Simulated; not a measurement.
Results of LDA (PAW) for spinel ZnAl₂O₄.

Numerical settings: plane-wave cutoff 500 eV, 8×8×8 k mesh, gaussian smearing 0.02 eV, scalar-relativistic PAW data made under PBE.

Cell (relaxed at this level):

```xyz
14
Lattice="0.0000 4.0030 4.0030 4.0030 0.0000 4.0030 4.0030 4.0030 0.0000" Properties=species:S:1:pos:R:3 pbc="T T T"
Al     3.0023     5.0038     3.0023
Al     5.0038     3.0023     3.0023
Al     3.0023     3.0023     5.0038
Al     5.0038     5.0038     5.0038
Zn     0.0000     0.0000     0.0000
Zn     2.0015     2.0015     2.0015
O      4.8939     3.1122     4.8939
O      6.8954     5.1137     5.1137
O      4.8939     4.8939     3.1122
O      5.1137     6.8954     5.1137
O      3.1122     3.1122     3.1122
O      6.8954     6.8954     6.8954
O      3.1122     4.8939     4.8939
O      5.1137     5.1137     6.8954
```

Problem. Estimate the band gap that the calculation returns.

Solution. 
band gap: 4.26 eV (on the SCF k mesh)
